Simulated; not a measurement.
The parent structure is MoSi$_{2}$ (space group I4/mmm, No. 139; a = 3.217 Å, c = 7.875 Å; relaxed with 0.1 eV smearing). Axes: x, y, z lie along a, b, c of the conventional cell.

Perturbation: the cell is stretched by 5.48 % along x with no lateral relaxation, atoms relaxed at fixed cell.

Levels (PAW, earlier PAW set): PBE (420 eV, spin-orbit coupling left out); r2SCAN (500 eV, spin-orbit coupling left out).

The geometry is relaxed with PBE.

PBE pressure: -9.1 GPa

Predict the pressure from r2SCAN.

The pressure falls by 3.4 GPa (-9.1 GPa → -12.5 GPa).

Single points use the geometry relaxed with PBE. Their cutoffs differ, which shifts pressures a little. The cells carry an imposed strain or load. No phonon test of stability was made. The final runs are not spin-polarised.
